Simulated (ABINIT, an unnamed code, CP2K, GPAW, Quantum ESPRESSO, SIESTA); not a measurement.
## Ca (Fm-3m, 1 atom in the cell) computed with different codes at matched settings

Self-consistent single point.

```
CELL_PARAMETERS angstrom
      0.00000     2.79000     2.79000
      2.79000     0.00000     2.79000
      2.79000     2.79000     0.00000
ATOMIC_POSITIONS crystal
  Ca 0.00000 0.00000 0.00000
```

All programs got the same cell, k-point mesh and kind of occupations (in the unnamed code's words: kpoints.mp_grid.grid = 8 8 8; scf.occupations.method = gaussian; scf.occupations.width = 0.0147 Ry); potentials, basis and cutoffs are each program's usual ones.

```
code                                                                                                                                model  pressure (GPa)  k-points       cutoff
----------------  -----------------------------------------------------------------------------------------------------------------------  --------------  --------  -----------
CP2K                                                              PBE, GPW, TZVP-MOLOPT-SR-GTH basis, GTH-PBE potentials (GTH_POTENTIALS)           -0.41       260  grid 500 Ry
Quantum ESPRESSO                                                          PBE, PseudoDojo standard norm-conserving (PBE) pseudopotentials           -0.49        29        70 Ry
ABINIT                                                                                                        PBE, PAW (JTH v2.0 PBE PAW)           -0.56        29        40 Ry
GPAW                                                                                         PBE, GPAW PAW datasets PBE (gpaw-data 1.0.1)           -0.43        29       600 eV
unnamed                                                                                                            PBE, default PAW files           -0.48        29      default
SIESTA            GGA PBE, numerical atomic orbitals DZP, PseudoDojo PBE standard norm-conserving potentials (rewritten from UPF to PSML)            3.74       296  grid 350 Ry
```

The spread over the programs that give each value: pressure within 4.30 GPa.

The starting cell has typed, rounded lattice constants, without a prior relaxation at this level.

Task: Why do the programs differ, and what cannot be compared?

Result: Differences of this kind can come from the potentials, where these differ, and from what each basis and cutoff leave unconverged. The zero of total energies and Fermi levels follows the potentials and each program's conventions, so they are not compared here. CP2K and SIESTA use small atom-centred bases, whose incompleteness enters pressures, forces and empty levels differently from a plane-wave cutoff. The unnamed code's pressure is given at a fixed set of plane waves, as the other plane-wave codes print theirs. The programs reduce the same mesh by symmetry to different extents, which changes the work and not the result. In the pressure, SIESTA (by 4.23) lies more than 1 GPa from the median of the plane-wave programs. Its DZP basis for Ca holds only s and p functions here, without the 3d functions that mix into calcium's valence bands.

Left out of this page: PySCF, Elk and FLEUR (not drawn, or without a comparable value).

The unnamed code is a first-principles code.

Keys are those of the unnamed code.
